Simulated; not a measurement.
```xyz
18
Lattice="4.2510 0.0000 0.0000 -2.1255 3.6815 0.0000 0.0000 0.0000 30.9797" Properties=species:S:1:pos:R:3 pbc="T T T"
Mg     0.0000     0.0000    -0.0080
Se     0.0000     0.0000     2.5892
Mg     0.0000     4.9087     3.4273
Se     0.0000     4.9087     6.0297
Mg     0.0000     2.4543     6.8816
Se     0.0000     2.4543     9.4781
Mg     0.0000     4.9087    10.3186
Se     0.0000     4.9087    12.9158
Mg     0.0000     2.4543    13.7539
Se     0.0000     2.4543    16.3563
Mg     0.0000     0.0000    17.2082
Se     0.0000     0.0000    19.8046
Mg     0.0000     2.4543    20.6451
Se     0.0000     2.4543    23.2423
Mg     0.0000     0.0000    24.0804
Se     0.0000     0.0000    26.6828
Mg     0.0000     4.9087    27.5348
Se     0.0000     4.9087    30.1312
```

Calculation: PBE (plane waves to 420 eV, PAW). Scalar-relativistic, without spin–orbit coupling; PBE gaps are too small against experiment. Its k-point mesh 9×9×2, Fermi–Dirac width 0.01 eV.

Problem. Which polytype is this, and how does it compare with the cubic zinc-blende form (3C)?

Solution. MgSe 9R (hch), stacking ACBCBABAC, hexagonality 67 %, space group R3m (a stacking that need not occur in nature); -3.4 meV/atom against zinc blende (3C; rock salt, the usual bulk form of MgSe, is not compared here), layer spacing over a = 0.8097 (ideal 0.8165), PBE gap 2.55 eV.
